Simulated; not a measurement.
A calculation on GaAsO₄ (P3₁21, No. 152) returned lattice constant a 4.999 Å, lattice parameter c 11.439 Å, cohesive energy 4.50 eV/atom, band gap 4.14 eV.

Question: Which level of theory produced these numbers?
A. r²SCAN
B. HSE06
C. PBEsol
D. LDA

Answer: A, r²SCAN

The others give: HSE06 5.087 Å, 11.496 Å, 4.30 eV/atom, 5.44 eV; PBEsol 5.006 Å, 11.468 Å, 4.87 eV/atom, 3.31 eV; LDA 4.897 Å, 11.298 Å, 5.53 eV/atom, 3.42 eV.

Unless a cell is named, each level is at its own relaxed cell (HSE06 14.31, LDA 13.04, PBEsol 13.83, r²SCAN 13.75 Å³/atom).

Spin–orbit coupling is included only where a level's name says +SOC; with heavier elements it mostly lowers gaps and can invert bands. Density-functional gaps are differences of (generalised) Kohn–Sham levels.

Caveats: the relaxation could not lower the start's symmetry, so the cell can be a saddle point above a distorted one (HSE06, PBEsol, LDA, r²SCAN). The program's density-functional and Hartree–Fock values are scalar-relativistic unless marked +SOC, with PAW data made under PBE.
